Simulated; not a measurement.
A structure of WS2 on WS2 (WS2 trigonal-prismatic (1H); facing atoms over hollows or bridges) off equilibrium:

```yaml
crystal:
  lattice:
    - [3.15936, 0.00000, 0.00000]
    - [-1.57968, 2.73608, 0.00000]
    - [0.00000, 0.00000, 27.58000]
  atoms:
    - { symbol: S, position: [0.66667, 0.33333, 0.32632] }
    - { symbol: W, position: [0.33333, 0.66667, 0.38325] }
    - { symbol: S, position: [0.66667, 0.33333, 0.44017] }
    - { symbol: S, position: [0.83333, 0.66667, 0.55983] }
    - { symbol: W, position: [0.50000, 0.00000, 0.61675] }
    - { symbol: S, position: [0.83333, 0.66667, 0.67368] }
```

All values below come from PBE+D3(BJ) (plane waves to 420 eV, PAW). Spin–orbit coupling is left out. Its k-point mesh 12×12×1, Fermi–Dirac width 0.01 eV. A dipole correction is on.

Problem. What forces act on the atoms (eV/Å, in the order given)?

Solution. 
```csv
atom,Fx,Fy,Fz
S1,0.000,-0.001,-0.115
W2,0.000,-0.011,0.042
S3,0.000,-0.057,0.082
S4,0.000,0.059,-0.084
W5,0.000,0.012,-0.039
S6,0.000,-0.002,0.115
```
